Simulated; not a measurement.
The reference is AlAu in the CsCl type structure (space group Pm-3m, No. 221; a = 3.178 Å; a cell from a computed database, its experimental status unchecked; relaxed with 0.1 eV smearing). Axes: x, y, z lie along the cube axes.

The values are results of PBEsol/PAW, without spin-orbit coupling, not measurements.

Before the change:

| Property | Value |
|---|---|
| Shortest interatomic distance | 2.752 Å |

Perturbation: uniaxial strain ε_yy = −1.60 %, all other strain components held at zero, atoms relaxed at fixed cell.

What happens to the energy relative to the base, stress and shortest interatomic distance?

The energy goes up by 1.7 meV/atom; the stress (xx, yy, zz, yz, xz, xy; compression positive) is (2.2, 2.1, 2.2, 0.0, 0.0, 0.0) GPa; the shortest interatomic distance shrinks by 0.015 Å to 2.737 Å.

Whether these cells are dynamically stable was not tested.
